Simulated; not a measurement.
Base system: PtS2 in the CdI2 type structure (space group P-3m1, No. 164; layered; relaxed with 0.1 eV smearing). At this level the layers collapse onto each other: c shrank from 5.04 Å at the start to 4.38 Å and the cell is metallic, whereas real PtS2 is a semiconductor with weakly bound layers. The results below are for this collapsed cell, not for the real material.

```yaml
crystal:
  lattice:
    - [3.55953, 0.00000, 0.00000]
    - [-1.77976, 3.08264, 0.00000]
    - [0.00000, 0.00000, 4.38247]
  atoms:
    - { symbol: Pt, position: [0.00000, 0.00000, 0.00000] }
    - { symbol: S, position: [0.33333, 0.66667, 0.27136] }
    - { symbol: S, position: [0.66667, 0.33333, 0.72864] }
```

Level of theory: PBEsol-D3(BJ) (plane waves to 420 eV, PAW, no spin-orbit coupling).

Strains are applied to the cell and any free atomic positions relax.

One change was made to it. Results:

```json
[
 {"quantity": "largest internal atomic displacement", "base": "–", "after": "0.048 Å"},
 {"quantity": "pressure (mean of the normal stresses, compression positive)", "base": "0.0 GPa", "after": "7.4 GPa"},
 {"quantity": "energy relative to the base (free energy F)", "base": "0 meV/atom", "after": "+21 meV/atom"}
]
```

Q: Which change produced these results?
A) isotropic strain −2.00 %
B) isotropic strain −1.50 %
C) isotropic strain +1.00 %

A: A, isotropic strain −2.00 %. For comparison, the energy relative to the base in the other runs: isotropic strain −1.50 % gives +11 meV/atom; isotropic strain +1.00 % gives +4.6 meV/atom.

Stability against distortions was not tested. The final runs are not spin-polarised.

The program is a first-principles code.
